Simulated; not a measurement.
Ti vacancy in TiAl (P4/mmm). Calculation: PBE, PAW (plane waves to 420 eV).

Input file:

Input:
```yaml
crystal:
  lattice:
    - [8.46763929, 0.0, 0.0]
    - [0.0, 8.46763929, 0.0]
    - [0.0, 0.0, 8.1529671]
  atoms:
    - { symbol: Al, position: [0.0, 0.0, 0.0] }
    - { symbol: Ti, position: [0.1666666667, 0.1666666667, 0.75] }
    - { symbol: Al, position: [0.0, 0.0, 0.5] }
    - { symbol: Ti, position: [0.1666666667, 0.5, 0.25] }
    - { symbol: Al, position: [0.0, 0.3333333333, 0.0] }
    - { symbol: Ti, position: [0.1666666667, 0.5, 0.75] }
    - { symbol: Al, position: [0.0, 0.3333333333, 0.5] }
    - { symbol: Ti, position: [0.1666666667, 0.8333333333, 0.25] }
    - { symbol: Al, position: [0.0, 0.6666666667, 0.0] }
    - { symbol: Ti, position: [0.1666666667, 0.8333333333, 0.75] }
    - { symbol: Al, position: [0.0, 0.6666666667, 0.5] }
    - { symbol: Ti, position: [0.5, 0.1666666667, 0.25] }
    - { symbol: Al, position: [0.3333333333, 0.0, 0.0] }
    - { symbol: Ti, position: [0.5, 0.1666666667, 0.75] }
    - { symbol: Al, position: [0.3333333333, 0.0, 0.5] }
    - { symbol: Ti, position: [0.5, 0.5, 0.25] }
    - { symbol: Al, position: [0.3333333333, 0.3333333333, 0.0] }
    - { symbol: Ti, position: [0.5, 0.5, 0.75] }
    - { symbol: Al, position: [0.3333333333, 0.3333333333, 0.5] }
    - { symbol: Ti, position: [0.5, 0.8333333333, 0.25] }
    - { symbol: Al, position: [0.3333333333, 0.6666666667, 0.0] }
    - { symbol: Ti, position: [0.5, 0.8333333333, 0.75] }
    - { symbol: Al, position: [0.3333333333, 0.6666666667, 0.5] }
    - { symbol: Ti, position: [0.8333333333, 0.1666666667, 0.25] }
    - { symbol: Al, position: [0.6666666667, 0.0, 0.0] }
    - { symbol: Ti, position: [0.8333333333, 0.1666666667, 0.75] }
    - { symbol: Al, position: [0.6666666667, 0.0, 0.5] }
    - { symbol: Ti, position: [0.8333333333, 0.5, 0.25] }
    - { symbol: Al, position: [0.6666666667, 0.3333333333, 0.0] }
    - { symbol: Ti, position: [0.8333333333, 0.5, 0.75] }
    - { symbol: Al, position: [0.6666666667, 0.3333333333, 0.5] }
    - { symbol: Ti, position: [0.8333333333, 0.8333333333, 0.25] }
    - { symbol: Al, position: [0.6666666667, 0.6666666667, 0.0] }
    - { symbol: Ti, position: [0.8333333333, 0.8333333333, 0.75] }
    - { symbol: Al, position: [0.6666666667, 0.6666666667, 0.5] }
  host:
    repeats: [3, 3, 2]
    atoms:
      - { symbol: Ti, position: [0.5, 0.5, 0.5] }
      - { symbol: Al, position: [0.0, 0.0, 0.0] }
basis:
  ecutwfc: 420
  ecutrho_ratio: 4
  xc_grid: 2
kpoints:
  mp_grid: { grid: [4, 4, 5], shift: [0.5, 0.5, 0.0] }
hamiltonian:
  xc: pbe
  dispersion: none
  pseudopotentials: { kind: paw }
scf:
  n_extra_bands: 35
  occupations: { method: fermi_dirac, width: 0.05 }
relax:
  f_tol: 0.02
  max_steps: 90
checkpoint:
  write: qp0m0.run
  write_every: 1000
output:
  forces: true
```

Program output, shortened and rounded:

```
Relaxation: its limit of steps is 90 (relax.max_steps)
WARN dft: RAYON_NUM_THREADS=4 ignored (pool sized by the plan → 4); use --threads N
Pseudopotentials: kind: paw
Pseudopotential: Al, paw, valence charge 3
Pseudopotential: Ti, paw, valence charge 12
Functional definition: PBE
Crystal: 35 atoms, lattice volume = 584.575 Å³
Basis set: ecut = 420 eV, 11435 PW (Γ), exchange–correlation on 120×120×120 points (8 copies of the dense FFT grid, shifted against one another)
Bands: 164, of which v1, the nominal top of the filled ones, is band 129 counted from 1 (128 counted from 0)
Symmetry: 16 space group operations
Space group: P4/mmm (ITA 123), of the structure as read, at distance tolerance 8.4e-5 Å
k-points: 9 of 80
Initial density: superposition of atomic densities (neutral atoms: chi_scale 0, normalization atom), corrected by the library's trained network
Initial wavefunctions: pseudopotential atomic-orbital guess
Eigensolver: davidson
Functional: x = pbe(κ = 0.804, μ = 0.219515), c = pbe(β = 0.066725)
SCF iter   1: F=—  HF=-52182.127989 eV  |F-HF|=—  |Δ(HF+E_count)|=         —  Δρ=4.93e-3  dr2=2.34e-1  ethr=1.77e-3  ⟨swp⟩=6.2  Hψ=6173  notcnv=0  defer=3
all-band conjugate gradients solve this SCF's bands
preconditioner: auto → Kerker (q_TF=auto, 2.381 Å⁻¹)
SCF iter   2: F=—  HF=-52182.112876 eV  |F-HF|=—  |Δ(HF+E_count)|=   1.51e-2  Δρ=2.18e-3  dr2=4.11e-2  ethr=9.08e-5  ⟨swp⟩=1.6  Hψ=1711  notcnv=0  defer=10
SCF iter   3: F=—  HF=-52182.110818 eV  |F-HF|=—  |Δ(HF+E_count)|=   2.06e-3  Δρ=5.15e-4  dr2=1.86e-3  ethr=1.59e-5  ⟨swp⟩=2.1  Hψ=1638  notcnv=0  defer=10
SCF iter   4: F=—  HF=-52182.111120 eV  |F-HF|=—  |Δ(HF+E_count)|=   3.02e-4  Δρ=1.48e-4  dr2=1.95e-4  ethr=7.20e-7  ⟨swp⟩=2.0  Hψ=1940  notcnv=0  defer=10
SCF iter   5: F=—  HF=-52182.111104 eV  |F-HF|=—  |Δ(HF+E_count)|=   1.60e-5  Δρ=3.65e-5  dr2=1.28e-5  ethr=7.58e-8  ⟨swp⟩=2.0  Hψ=1994  notcnv=0  defer=10
SCF iter   6: F=-52182.111102 eV  HF=-52182.111103 eV  |F-HF|=7.17e-7  |Δ(HF+E_count)|=   1.23e-6  Δρ=1.23e-5  dr2=1.65e-6  ethr=3.88e-9  ⟨swp⟩=4.6  Hψ=4160  notcnv=0
SCF 1 converged in 6 iterations: F = -52182.111102 eV  dr2 = 1.65e-6
relax step   1: F+E_penalty+E_count = -52182.11110216 eV  Δ(F+E_penalty+E_count) = +0.000e0 eV  max|allowed force component| = 2.794e-1 eV/Å  Δτ_max = 0.0000 Å  (6 SCF iters, dr2 threshold 1.00e-5 eV, accepted)
relax step   2: F+E_penalty+E_count = -52182.13422752 eV  Δ(F+E_penalty+E_count) = -2.313e-2 eV  max|allowed force component| = 1.819e-1 eV/Å  Δτ_max = 0.0584 Å  (7 SCF iters, dr2 threshold 4.88e-6 eV, accepted)
relax step   3: F+E_penalty+E_count = -52182.15967033 eV  Δ(F+E_penalty+E_count) = -2.544e-2 eV  max|allowed force component| = 1.042e-2 eV/Å  Δτ_max = 0.0235 Å  (7 SCF iters, dr2 threshold 2.07e-6 eV, accepted)
relax step   4: F+E_penalty+E_count = -52182.15967049 eV  Δ(F+E_penalty+E_count) = -1.548e-7 eV  max|allowed force component| = 1.049e-2 eV/Å  Δτ_max = 0.0000 Å  (6 SCF iters, accepted)
the relaxation is at rest under the 16 symmetry operations that the run kept from its start: a minimum is not shown …
SCF converged after 6 iterations
Free energy (F): -52182.159670 eV
Harris-Foulkes:  -52182.159670 eV  (|F-HF|=2.91e-11)
Internal energy: -52181.877802 eV  (E = F + TS)
E sigma→0 (E₀):  -52182.018736 eV
Entropy (-TS):   -0.281869 eV (-8.053 meV/atom)
Fermi energy:    10.476434 eV
--- Per-component energies (eV) ---
  E_band       = -2912.063896
  E_kinetic    = 5052.459101
  E_local      = -19202.996558  (includes V_loc(G=0)·N_el)
  E_nonlocal   = 335.231485
  E_hartree    = 8242.655258
  E_xc         = -2376.912299
  E_vxc        = -2600.491946  (∫ρ·V_xc dr)
  E_paw        = -26230.584943  (= ΣΔE_a)
  E_vpaw       = -2981.578535  (= ΣTr[D̂ρ^β])
  E_aug_tail   = 0.002117  (compensation charges beyond the density's cutoff)
  E_ewald      = -18001.731963
  E_smearing   = -0.281869  (= −TS)
  E_closure    = 0.000000  (closes the sum)
  Σ components = -52182.159670   (vs F -52182.159670, Δ=0.00e0)
  [band-id]    e_kinetic+e_local+e_nonlocal+2·e_hartree+e_vxc+e_vpaw+e_augmentation_tail = -2912.063819   (vs E_band -2912.063896, Δ=7.63e-5)
--- Forces (eV/Å), atoms counted from 1 ---
  atom   1  Al     0.00045837     0.00045837    -0.00247800
  atom   2  Ti    -0.00000000     0.00000000     0.00000000
  atom   3  Al     0.00045837     0.00045837     0.00247800
  atom   4  Ti     0.00000000    -0.01049498     0.00000000
  atom   5  Al     0.00045837    -0.00045837    -0.00247800
  atom   6  Ti     0.00000000    -0.00430334     0.00000000
  atom   7  Al     0.00045837    -0.00045837     0.00247800
  atom   8  Ti     0.00000000     0.01049498     0.00000000
  atom   9  Al     0.00055749     0.00000000     0.00066706
  atom  10  Ti     0.00000000     0.00430334     0.00000000
  atom  11  Al     0.00055749    -0.00000000    -0.00066706
  atom  12  Ti    -0.01049498     0.00000000     0.00000000
  atom  13  Al    -0.00045837     0.00045837    -0.00247800
  atom  14  Ti    -0.00430334     0.00000000     0.00000000
  atom  15  Al    -0.00045837     0.00045837     0.00247800
  atom  16  Ti    -0.00211510    -0.00211510     0.00000000
  atom  17  Al    -0.00045837    -0.00045837    -0.00247800
  atom  18  Ti    -0.00309141    -0.00309141     0.00000000
  atom  19  Al    -0.00045837    -0.00045837     0.00247800
  atom  20  Ti    -0.00211510     0.00211510     0.00000000
  atom  21  Al    -0.00055749    -0.00000000     0.00066706
  atom  22  Ti    -0.00309141     0.00309141     0.00000000
  atom  23  Al    -0.00055749     0.00000000    -0.00066706
  atom  24  Ti     0.01049498     0.00000000     0.00000000
  atom  25  Al     0.00000000     0.00055749     0.00066706
  atom  26  Ti     0.00430334     0.00000000     0.00000000
  atom  27  Al     0.00000000     0.00055749    -0.00066706
  atom  28  Ti     0.00211510    -0.00211510     0.00000000
  atom  29  Al     0.00000000    -0.00055749     0.00066706
  atom  30  Ti     0.00309141    -0.00309141     0.00000000
  atom  31  Al     0.00000000    -0.00055749    -0.00066706
  atom  32  Ti     0.00211510     0.00211510     0.00000000
  atom  33  Al    -0.00000000     0.00000000     0.00033432
  atom  34  Ti     0.00309141     0.00309141     0.00000000
  atom  35  Al    -0.00000000     0.00000000    -0.00033432
  max |Σ_I F_I| component: 1.34e-17 eV/Å
--- Band table ---
  band table: none
--- Relaxed structure (4 steps of the walk, 4 accepted, 0 SCFs on fresh bases) ---
  F+E_penalty+E_count = -52182.15967049 eV   max|allowed force component| = 1.049e-2 eV/Å
  atoms:
    - { symbol: Al, position: [0.000231, 0.000231, 0.001041] }
    - { symbol: Ti, position: [0.166667, 0.166667, 0.75] }
    - { symbol: Al, position: [0.000231, 0.000231, 0.498959] }
    - { symbol: Ti, position: [0.166667, 0.495878, 0.25] }
    - { symbol: Al, position: [0.000231, 0.333102, 0.001041] }
    - { symbol: Ti, position: [0.166667, 0.497457, 0.75] }
    - { symbol: Al, position: [0.000231, 0.333102, 0.498959] }
    - { symbol: Ti, position: [0.166667, 0.837455, 0.25] }
    - { symbol: Al, position: [0.001135, 0.666667, 0.000803] }
    - { symbol: Ti, position: [0.166667, 0.835876, 0.75] }
    - { symbol: Al, position: [0.001135, 0.666667, 0.499197] }
    - { symbol: Ti, position: [0.495878, 0.166667, 0.25] }
    - { symbol: Al, position: [0.333102, 0.000231, 0.001041] }
    - { symbol: Ti, position: [0.497457, 0.166667, 0.75] }
    - { symbol: Al, position: [0.333102, 0.000231, 0.498959] }
    - { symbol: Ti, position: [0.498652, 0.498652, 0.25] }
    - { symbol: Al, position: [0.333102, 0.333102, 0.001041] }
    - { symbol: Ti, position: [0.501620, 0.501620, 0.75] }
    - { symbol: Al, position: [0.333102, 0.333102, 0.498959] }
    - { symbol: Ti, position: [0.498652, 0.834682, 0.25] }
    - { symbol: Al, position: [0.332199, 0.666667, 0.000803] }
    - { symbol: Ti, position: [0.501620, 0.831713, 0.75] }
    - { symbol: Al, position: [0.332199, 0.666667, 0.499197] }
    - { symbol: Ti, position: [0.837455, 0.166667, 0.25] }
    - { symbol: Al, position: [0.666667, 0.001135, 0.000803] }
    - { symbol: Ti, position: [0.835876, 0.166667, 0.75] }
    - { symbol: Al, position: [0.666667, 0.001135, 0.499197] }
    - { symbol: Ti, position: [0.834682, 0.498652, 0.25] }
    - { symbol: Al, position: [0.666667, 0.332199, 0.000803] }
    - { symbol: Ti, position: [0.831713, 0.501620, 0.75] }
    - { symbol: Al, position: [0.666667, 0.332199, 0.499197] }
    - { symbol: Ti, position: [0.834682, 0.834682, 0.25] }
    - { symbol: Al, position: [0.666667, 0.666667, 0.000987] }
    - { symbol: Ti, position: [0.831713, 0.831713, 0.75] }
    - { symbol: Al, position: [0.666667, 0.666667, 0.499013] }
```
